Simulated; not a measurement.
## TeO2 (P4₁2₁2, No. 92)

These are PBEsol (plane waves, PAW) values and carry that method's errors.

Run with plane-wave cutoff 520 eV, 8×8×6 k mesh (along the axes of the cell as run), Fermi–Dirac smearing 0.01 eV, scalar-relativistic PAW data made under PBE.

Cell: relaxed at this level.

```yaml
band_gap: 2.88 eV (on the SCF k mesh)
"Γ–Γ gap": 3.49 eV
lattice_parameter_a: 4.838 Å
lattice_parameter_c: 7.470 Å
```

Spin–orbit coupling is not included.

The computed numbers hold no vibrational or temperature effects.
